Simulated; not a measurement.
The parent structure is NbSi$_{2}$ (space group P6_422, No. 181; a = 4.768 Å, c = 6.576 Å). Axes: x lies along a and z along c of the hexagonal cell.

Calculations: PBEsol (plane waves to 420 eV, PAW, spin-orbit coupling left out).

Base values:

The pressure is 0.0 GPa. The shortest interatomic distance is 2.558 Å.

One thing is altered: tensor shear ε_yz = +2.72 % (engineering shear γ = 0.0544), atoms relaxed at fixed cell.

### Question
What does the calculation give for the pressure, energy relative to the base, largest internal atomic displacement and shortest interatomic distance after the change?

### Answer
The pressure (mean of the normal stresses, compression positive) goes from zero to 0.3 GPa; the energy grows by 18 meV/atom; the largest internal atomic displacement amounts to 0.032 Å; the shortest interatomic distance falls by 0.038 Å to 2.520 Å.

Without a gap, meshes like the base's 11×11×7 leave anisotropic stresses uncertain by several tenths of a GPa, and small strain energies with them. The cells carry an imposed strain or load. Whether these cells are dynamically stable was not tested. All final runs are without spin polarisation. An odd electron count without spin: NbSi2.

The program is an electronic-structure code.
